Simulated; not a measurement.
**Competing hops of interstitial H in beta Si3N4, charge state +1**

Defect migration in beta Si3N4: interstitial H, charge state +1. Calculation: PBE, PAW (plane waves to 420 eV).

Cell of 84 host sites held at the relaxed PBE lattice; the Γ point alone; Fermi-Dirac width 0.01 eV, spin-restricted; finite-size errors left in. No zero-point or tunnelling terms. The charge state is imposed; whether it is stable for some Fermi level was not computed. Sites that were not tried may lie lower.

Barriers: single points on a 2×2×2 k-point mesh shifted by half a step along c at the bands' geometries.

```
Route                       Start site over the lowest site run (eV)  Hop (Å)  Forward barrier (eV)  Backward barrier (eV)  Neighbours at the start            Neighbours at the saddle                         Saddle order  Forward, on the band's own sampling (eV)
--------------------------  ----------------------------------------  -------  --------------------  ---------------------  -----------------------  ----------------------------------  -----------------------------------  ----------------------------------------
one H atom jumps by itself                                      0.00     1.85                  1.32                   1.31  N at 1.04; Si at 2.18 Å  N at 1.37, N at 1.43; Si at 1.81 Å                          first order                                      1.35
one H atom jumps by itself                                      0.00     2.02                  2.35                   2.33  N at 1.04; Si at 2.18 Å  N at 1.71, N at 1.75; Si at 2.11 Å  inconclusive, on a symmetry element                                      2.33
```

Paths come from CI-NEB runs.  A band can be held on a symmetry element, so unchecked saddle points there may be too high. A further band (one H atom jumps by itself, 2.72 Å) gave 1.35 eV forward on its own sampling, 1.35 eV above the lowest site run, but a shoulder points to a second hump between its images, so it is not taken as a result. A further band (one H atom jumps by itself, 2.77 Å) gave 2.23 eV forward on its own sampling, 2.27 eV above the lowest site run, but a shoulder points to a second hump between its images, so it is not taken as a result.
